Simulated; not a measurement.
Starting structure for O on the 1x1 (111) surface of fcc Ag, one in a 1x1 cell, started at the site 'bridge Ag-Ag (span 2.9 Å)'.

```xyz
5
Lattice="2.9334 0.0000 0.0000 -1.4667 2.5404 0.0000 0.0000 0.0000 26.5000" Properties=species:S:1:pos:R:3 pbc="T T T"
Ag     0.0000     1.6936     9.6916
Ag     1.4667     0.8468    12.0709
Ag     0.0000     0.0000    14.4291
Ag     0.0000     1.6936    16.8084
O      0.7333     0.4234    18.4084
```

The numbers are results of PBE (plane waves to 420 eV, PAW), not measurements.

Set-up: 5 atoms, 7.1 Å thick at the start under the adsorbate (thin: gaps and levels are the slab's own); mesh 12x12x1; 0.1 eV smearing; dipole correction on; 2 atoms held, the rest relaxed; start symmetry kept, larger cells not searched; spin-polarised, no spin-orbit, no U, no dispersion correction. Held atoms (counted from 1): 1, 2.

Q: Which atoms move most when this structure relaxes, how far, and what energy is gained?

A: the energy falls by 0.27 eV. The run ends with a moment of 1.2 μB a cell. At the end it is bonded to 3 Ag. In PBE it is, or lies within 0.03 eV of, the lowest of the starts that converged. Moves over a fifth of the largest (Å, atoms counted from 1):

```
atom    Δx    Δy     Δz
----  ----  ----  -----
O5    0.74  0.43  -0.27
```

Path of the relaxation:

```json
[
 {"step": "1", "E − E_final (eV)": "0.265", "largest force component (eV/Å)": "0.467"},
 {"step": "2", "E − E_final (eV)": "0.249", "largest force component (eV/Å)": "0.336"},
 {"step": "4", "E − E_final (eV)": "0.223", "largest force component (eV/Å)": "0.151"},
 {"step": "5", "E − E_final (eV)": "0.151", "largest force component (eV/Å)": "0.296"},
 {"step": "7", "E − E_final (eV)": "0.014", "largest force component (eV/Å)": "0.171"},
 {"step": "8", "E − E_final (eV)": "0.002", "largest force component (eV/Å)": "0.013"},
 {"step": "10", "E − E_final (eV)": "0.000", "largest force component (eV/Å)": "0.018"},
 {"step": "11", "E − E_final (eV)": "0.000", "largest force component (eV/Å)": "0.016"}
]
```
